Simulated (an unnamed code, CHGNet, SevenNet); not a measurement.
Candidate structures of TeO2, relaxed level by level: TeO2 (P2₁2₁2₁, No. 19); TeO2 (P4₁2₁2, No. 92); TeO2 (Pbca, No. 61). Levels: the machine-learned potential CHGNet 0.3.0 (trained on PBE and PBE+U data), the machine-learned potential SevenNet-0 (trained on PBE and PBE+U data), LDA in the unnamed code (plane waves, PAW), PBEsol (unnamed code, PAW), r²SCAN (plane waves, PAW; the unnamed code).

Problem. Which structure has the lowest energy at each level, and how far above it lie the others?

Solution. Lowest: CHGNet 0.3.0, TeO2 (P2₁2₁2₁, No. 19) (within 10 meV/atom of TeO2 (Pbca, No. 61), too close to call); SevenNet-0, TeO2 (P2₁2₁2₁, No. 19) (within 10 meV/atom of TeO2 (Pbca, No. 61), too close to call); LDA, TeO2 (P4₁2₁2, No. 92) (within 10 meV/atom of TeO2 (Pbca, No. 61), too close to call); PBEsol, TeO2 (Pbca, No. 61) (within 10 meV/atom of TeO2 (P4₁2₁2, No. 92), too close to call); r²SCAN, TeO2 (P2₁2₁2₁, No. 19) (within 10 meV/atom of TeO2 (Pbca, No. 61), too close to call). Energies above the lowest of these candidates, meV/atom:

```csv
structure,CHGNet 0.3.0,SevenNet-0,LDA,PBEsol,r²SCAN
"TeO2 (P2₁2₁2₁, No. 19)",0,0,12,11,0
"TeO2 (Pbca, No. 61)",8,0,4,0,1
"TeO2 (P4₁2₁2, No. 92)",18,6,0,4,1
```

Found unstable where tested (negative elastic eigenvalue or imaginary modes): TeO2 (Pbca, No. 61) with SevenNet-0.

A measured cell is on file for: TeO2 (P4₁2₁2, No. 92); TeO2 (P2₁2₁2₁, No. 19); TeO2 (Pbca, No. 61).

Static-lattice energies; unlike cells have unlike k meshes, which leaves some meV/atom of uncertainty, and other structures than these can lie lower.

Machine-learned potentials (CHGNet 0.3.0, SevenNet-0) are trained on DFT data, which may include these solids.
